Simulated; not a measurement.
A periodic model of liquid or glassy (it is in mid-quench) Si$_{15}$Al$_{24}$O$_{66}$: The frame is taken from the quench, at a set temperature of 2175 K (mean kinetic temperature of the ramp that ends there 2333 K), run with the CHGNet potential and a short-range wall. O atoms were pushed apart under 1.9 Å during the dynamics, to hinder bonds among them. The volume is set by the preparation, not predicted. It is a model cell: composition and starting density were chosen by hand, and all elements were melted together. The stretch lasted under a few ps.

```xyz
105
Lattice="10.8767 0.0000 0.0000 0.0000 10.8767 0.0000 0.0000 0.0000 10.8767" Properties=species:S:1:pos:R:3 pbc="T T T"
Si     9.3122     9.3750     9.3297
Si     5.3652     2.8762     6.1857
Si     4.5334     5.4611     2.1120
Si    10.3071     8.2162     2.8606
Si     8.0871    10.8159     7.5443
Si     5.5753     9.1163     2.8861
Si     8.5532     6.6790     4.8938
Si     9.0884     6.2795     9.4617
Si     2.4128     3.0098     5.4127
Si     3.5683     8.6565    10.1684
Si     1.4417    10.1723     4.2895
Si     5.4327     9.8853     8.4757
Si     0.2388     2.1428     0.8037
Si     4.8881     5.8945     8.8678
Si     9.2575     2.4523     9.2587
Al     8.0852     9.6247     1.4349
Al     9.8033     1.6909     5.6557
Al     2.3776     3.8341     0.5198
Al     6.2015     8.9839     5.8834
Al     1.3012     1.8709     8.2756
Al     0.0432     4.6121     6.0544
Al     4.0097     0.1176     0.4250
Al     1.0660     4.6739     9.1823
Al     7.1475     6.9048     7.6851
Al     3.6539     0.8715     3.1890
Al     2.7323     0.4006     6.9194
Al     9.9647     0.5331     3.0606
Al     7.2215     3.9419     4.1303
Al     6.7298     4.1822     8.1768
Al     4.5481     6.6821     4.3368
Al     7.3339     0.7615    10.4548
Al     6.7810     0.8413     4.5947
Al     2.7854     5.5042     6.7175
Al     8.1897     2.3317     1.8652
Al     0.9834    10.4621     9.8021
Al     1.9244     6.7931     1.2097
Al     4.1023     2.9762     8.8491
Al     7.2882     4.8295     0.5865
Al     5.0275     2.6293     0.7573
O      5.5500     1.2599     5.6442
O      2.9639     2.5385     4.0445
O      0.3498     0.4980     4.6121
O      5.5449     2.6888     7.9042
O      7.1972    10.3635     6.2188
O      7.8700     7.9430     5.9408
O     10.3806     2.4656     8.0869
O      7.9523     3.1705     8.7554
O      3.8919     4.7943     8.2520
O      2.3931    10.3053     5.4255
O      7.6947     0.4918     1.2698
O      2.8254     8.0920     0.6145
O      3.2537     1.8290     7.9952
O      1.7111     4.5157     5.1954
O      5.8697     5.6369     1.3277
O      9.7986     1.8766     1.9646
O      9.7498     6.1279     5.6585
O      4.3949    10.1534     2.0875
O      4.1522     7.2305     9.5313
O      5.0671     5.1811     3.5867
O      6.7856    10.6706     8.7012
O      3.8018     3.3866    10.3347
O      1.6978     0.2653     3.0087
O      4.0687     1.6483     1.5311
O      0.5395     7.4687     1.9449
O      6.2625     8.5670     7.8757
O      7.4936     5.6084     4.0326
O      6.8820     2.7949     0.2780
O      8.5654     6.0013    10.8329
O      6.7440     2.2932     3.5400
O      0.6697     0.8205     0.0259
O      4.2761    10.1337     7.4935
O      1.3173     4.6094     7.2582
O      6.6268     3.9731     5.9191
O      9.9528     2.7637    10.7289
O     10.8045     9.2149     9.9937
O     10.3201     3.2953     5.3831
O      2.7169    10.2055    10.4171
O      8.5053     0.6396     4.1295
O      6.6777     8.8972     1.9909
O      5.4767     1.1455    10.5736
O      3.6347     6.5284     5.6706
O      5.3930     8.1487     4.0370
O      3.3618     6.5593     2.4717
O      1.7889     5.3795     0.2500
O      3.9849     3.7108     5.9386
O      9.0803     7.5362     3.4978
O     10.7663     6.0256     9.1831
O      8.7955     1.0940     6.8327
O      1.6470     3.1696     9.5888
O      8.0402     4.0702     2.2568
O      8.0694     5.7192     8.3888
O      0.3607     8.9266     4.0684
O      1.2563     3.0972     1.4213
O      8.2447     9.4553    10.6349
O      9.5936    10.0189     7.8417
O      3.7633     3.9666     1.6838
O      6.0758     5.0748     9.6190
O      5.0294     9.6061    10.0643
O      5.7959     5.8565     7.5534
O      1.3887     0.1597     8.1404
O      1.5020     1.9596     6.2681
O      8.9054     0.6709     9.5340
O      9.4646     9.6810     2.4739
O      6.0484    10.1441     4.0011
O      8.7677     7.8508     8.6049
```

These are PBE, scalar-relativistic without spin-orbit coupling (plane waves to 420 eV, PAW) values and carry that method's errors. Sampling: the zone centre alone; Fermi-Dirac width 0.1 eV; no spin polarisation.

**Question.** What static pressure (without the ions' kinetic part) does the frame have on this sampling and cutoff?

**Answer.** 6.39 GPa

**Question.** Predict the force on each atom.

**Answer.** 
```tsv
atom	Fx	Fy	Fz
Si1	0.36	-2.65	0.84
Si2	0.94	-1.40	0.57
Si3	-1.96	-4.04	0.11
Si4	3.74	1.97	1.00
Si5	0.77	-1.93	-0.49
Si6	-5.39	6.81	0.02
Si7	-3.24	1.11	-4.15
Si8	5.25	3.33	-4.61
Si9	0.08	2.66	-0.94
Si10	0.31	-0.49	2.90
Si11	-6.65	0.88	-3.89
Si12	1.22	-2.08	1.04
Si13	-3.18	-1.39	-0.50
Si14	-0.64	0.20	2.26
Si15	1.62	-2.98	-0.58
Al16	-0.43	1.43	-0.44
Al17	1.97	-1.57	-1.82
Al18	4.66	-0.35	-1.09
Al19	2.54	0.32	-1.30
Al20	-0.76	3.87	-0.71
Al21	0.24	4.01	-1.43
Al22	3.52	1.71	1.28
Al23	-1.89	3.31	-0.49
Al24	2.15	5.90	-1.84
Al25	-3.20	2.07	-1.84
Al26	0.80	-0.93	0.06
Al27	0.12	-2.40	3.63
Al28	-1.05	0.45	-2.15
Al29	0.82	0.45	-0.87
Al30	-0.53	-2.58	-2.47
Al31	-2.31	0.03	-0.19
Al32	2.69	-2.19	-1.72
Al33	0.75	-3.38	-2.03
Al34	-5.32	0.86	-0.18
Al35	1.89	0.31	-0.25
Al36	0.33	-0.09	1.86
Al37	0.54	-0.28	-3.77
Al38	-0.28	-0.31	1.75
Al39	2.89	4.15	-3.72
O40	-3.14	4.08	2.04
O41	1.82	-4.27	-2.70
O42	-6.56	2.44	1.24
O43	1.66	2.00	-1.18
O44	-0.55	0.10	0.38
O45	-2.41	-3.31	-0.55
O46	2.08	0.38	0.93
O47	1.05	-0.59	0.73
O48	-3.91	0.85	-0.47
O49	5.32	-0.26	4.85
O50	0.37	1.39	1.08
O51	1.28	1.14	-2.57
O52	-2.13	-2.15	-0.95
O53	0.74	0.13	-1.55
O54	1.51	0.65	-2.42
O55	4.67	-1.44	0.77
O56	3.91	-3.14	2.53
O57	-0.16	-0.95	1.09
O58	0.12	-0.69	-1.65
O59	0.41	0.12	2.67
O60	2.85	3.43	0.24
O61	1.65	-0.25	4.88
O62	4.94	-1.21	-2.87
O63	-4.72	-5.92	4.34
O64	-2.04	0.34	0.24
O65	-1.55	-2.14	-1.88
O66	2.50	3.84	3.47
O67	1.31	2.33	1.90
O68	-2.28	-1.84	4.89
O69	0.22	0.99	-0.35
O70	0.19	0.79	0.88
O71	-2.71	0.97	-1.82
O72	0.02	2.15	6.37
O73	-0.30	-2.14	0.41
O74	-1.70	2.14	-2.07
O75	-1.29	-1.52	-0.13
O76	-3.35	-3.19	-1.54
O77	-0.25	-0.86	-1.86
O78	2.45	1.55	0.41
O79	5.37	-3.06	-5.72
O80	-1.57	-1.96	-0.84
O81	-1.22	1.28	2.82
O82	-2.28	-6.13	5.05
O83	-0.10	0.44	-0.04
O84	-0.74	1.23	-2.45
O85	-1.33	-1.01	0.74
O86	-1.93	-2.17	1.74
O87	-1.95	-1.08	0.32
O88	-0.53	3.69	-0.84
O89	-0.98	-1.52	-0.03
O90	0.03	-0.67	-1.09
O91	-0.07	-4.53	-2.20
O92	1.67	-0.48	0.09
O93	-1.30	-1.14	2.75
O94	0.57	-0.76	-2.20
O95	-2.73	-0.59	0.22
O96	2.03	2.97	0.73
O97	-0.55	-0.83	2.99
O98	-1.99	-1.85	0.50
O99	0.53	1.74	-3.57
O100	-0.27	-1.54	0.90
O101	1.53	-0.50	1.69
O102	-0.99	3.89	0.02
O103	2.09	0.08	-1.13
O104	0.67	4.35	2.95
O105	0.64	-0.56	2.95
```
(forces in eV/Å)
